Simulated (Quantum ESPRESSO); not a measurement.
Input and output of a self-consistent single point for a (101) slab of Pb (cut from a parent of space group no. 225; 12 atoms in the cell) (Quantum ESPRESSO).

Method of the run: PBE, GBRV 1.5 ultrasoft (PBE) pseudopotentials (plane waves; Quantum ESPRESSO 7.5).

```
CELL_PARAMETERS angstrom
      5.11076     0.00000     0.00000
      0.00000     7.22770     0.00000
      0.00000     0.00000    22.82030
ATOMIC_POSITIONS crystal
  Pb 0.00000 0.62500 0.38405
  Pb 0.50000 0.37500 0.30674
  Pb 0.00000 0.12500 0.38405
  Pb 0.50000 0.87500 0.30674
  Pb 0.00000 0.12500 0.53865
  Pb 0.50000 0.87500 0.46135
  Pb 0.00000 0.62500 0.53865
  Pb 0.50000 0.37500 0.46135
  Pb 0.00000 0.62500 0.69326
  Pb 0.50000 0.37500 0.61595
  Pb 0.00000 0.12500 0.69326
  Pb 0.50000 0.87500 0.61595
```

Reference input (self-consistent single point, DFT, PBE, plane waves, GBRV 1.5 ultrasoft (PBE) pseudopotentials): ecutwfc = 40 Ry; ecutrho = 200 Ry; occupations = smearing; smearing = marzari-vanderbilt; degauss = 0.0147 Ry; potentials = {Pb: pb_pbe_v1.uspp.F.UPF}; K_POINTS = automatic 4 3 1 0 0 0; tefield = true; dipfield = true; edir = 3; emaxpos = 0.97; eopreg = 0.05. This run's input differs from it in these lines:

```diff
@@ -44,3 +44,3 @@
 K_POINTS {automatic}
-4 3 1  0 0 0
+4 3 1  1 0 0
 CELL_PARAMETERS {angstrom}
```

Output (repeated stretches shortened):

```
     Self-consistent Calculation

     iteration #  1     ecut=    40.00 Ry     beta= 0.30

---- Real-time Memory Report at c_bands before calling an iterative solver
           929 MiB given to the printing process from OS
           436 MiB allocation reported by mallinfo(arena+hblkhd)
------------------

     Threshold (ethr) on eigenvalues was too large:
     Diagonalizing with lowered threshold

---- Real-time Memory Report at c_bands before calling an iterative solver
          1279 MiB given to the printing process from OS
           457 MiB allocation reported by mallinfo(arena+hblkhd)
------------------

   [... lines left out ...]
          1369 MiB given to the printing process from OS
           543 MiB allocation reported by mallinfo(arena+hblkhd)
------------------

     negative rho (up, down):  2.011E-01 0.000E+00

     Adding external electric field

     Computed dipole along edir(3) :
        Elec. dipole          0.0800 Ry au,          0.2034 Debye
        Ion. dipole           0.0800 Ry au,          0.2034 Debye
        Dipole                0.0001 Ry au,          0.0001 Debye
        Dipole field          0.0000 Ry au,

        Potential amp.       -0.0000 Ry
        Total length         40.9679 bohr
     End of self-consistent calculation

     the Fermi energy is     2.6879 ev

!    total energy              =   -1969.74169253 Ry
     estimated scf accuracy    <          2.4E-11 Ry
     smearing contrib. (-TS)   =       0.00464932 Ry
     internal energy E=F+TS    =   -1969.74634185 Ry

     electric field correction =       0.00000000 Ry

     convergence has been achieved in  17 iterations

     negative rho (up, down):  2.011E-01 0.000E+00

     Forces acting on atoms (cartesian axes, Ry/au):

     atom    1 type  1   force =     0.00000002   -0.00000038   -0.00712896
     atom    2 type  1   force =    -0.00000004    0.00000006    0.01394386
     atom    3 type  1   force =    -0.00000010    0.00000036   -0.00712866
     atom    4 type  1   force =     0.00000008    0.00000015    0.01394391
   [... lines left out ...]
     atom    9 type  1   force =    -0.00000011   -0.00000013   -0.01393682
     atom   10 type  1   force =    -0.00000000    0.00000032    0.00712358
     atom   11 type  1   force =    -0.00000002    0.00000039   -0.01393676
     atom   12 type  1   force =     0.00000017   -0.00000060    0.00712364

     Total force =     0.032111     Total SCF correction =     0.000016

   JOB DONE.
```

The run converged in 17 iterations. Against the reference run the free energy rises by 1.7 meV/atom and the largest force goes from 0.417 to 0.359 eV/Å.

The starting cell comes from a database of computed structures (which also holds hypothetical and non-ambient phases and stackings), without a prior relaxation at this level. The slab is cut from that crystal, and its faces are unrelaxed. Its lattice was rescaled in the plane by a random factor within 2.5 % of one.

Cost on one core of a shared machine: roughly 6 min.
